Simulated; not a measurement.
The parent structure is Ni in the fcc (Cu type) structure (space group Fm-3m, No. 225; a = 3.521 Å; ferromagnetic; relaxed with 0.1 eV smearing). Axes: x, y, z lie along the cube axes.

Level of theory: PBE, PAW, 420 eV (without spin-orbit coupling), earlier PAW set.

For the base:

```
Property  Value
--------  -----
Band gap   zero
```

Perturbation: biaxial strain +2.61 %, plane normal [001], relaxed out of plane (Cartesian); in-plane vectors clamped, the third vector and the atoms free.

### Question
Predict the new band gap and out-of-plane strain.

### Answer
The band gap stays zero; the out-of-plane strain is -3.11 %.

The magnetic state is the one reached from the starting moments; the real material's order can differ, and small cells can't hold many antiferromagnetic ones. Whether these cells are dynamically stable was not tested.
